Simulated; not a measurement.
Functionals compared on the (101) surface of monoclinic ZrO2 in its 1x1 cell (cut with top plane 2 O + Zr, bottom plane 2 O + Zr), outermost plane spacing 0.24 Å in the ideal cut (in the relaxation 2 O–Zr bonds broke), in the program (plane waves, PAW). The structure was relaxed with PBE; the other rows are single points on it, each with its references at the same level. Cutoff 420 eV (500 eV for r2SCAN). Ionisation potential less electron affinity is the bulk band gap; PBE's edges come from a band calculation, the others move with the bulk's levels on the slab's mesh. HSE06 used the coarser mesh 3x2x1.

Slab: 42 atoms, O28Zr14, 10.8 Å thick at the start; k 5x3x1, smearing 0.025 eV, dipole-corrected; all atoms relaxed; symmetry of the start imposed; no spin, no spin-orbit, no U. These notes are the PBE run's.

| functional | surface energy (J/m²) | ionisation potential (eV) | electron affinity (eV) | rough cost of the single point |
|---|---|---|---|---|
| PBE | 1.36 | 6.07 | 2.43 | – |
| LDA | 1.82 | 6.43 | 2.89 | around 7 core-minutes (rough) |
| PBEsol | 1.58 | 6.12 | 2.54 | roughly 7 core-minutes |
| RPBE | 1.11 | 5.93 | 2.22 | roughly 6 core-minutes |
| r2SCAN | 1.68 | 6.34 | 2.21 | about 11 core-minutes (a rough figure) |
| HSE06 | ? | ? | ? | around 80 core-minutes (rough) |

Problem. What belongs in the gaps?

Solution. 
- HSE06, surface energy (J/m²): 1.56
- HSE06, ionisation potential (eV): 7.01
- HSE06, electron affinity (eV): 1.81

The program is a first-principles code.
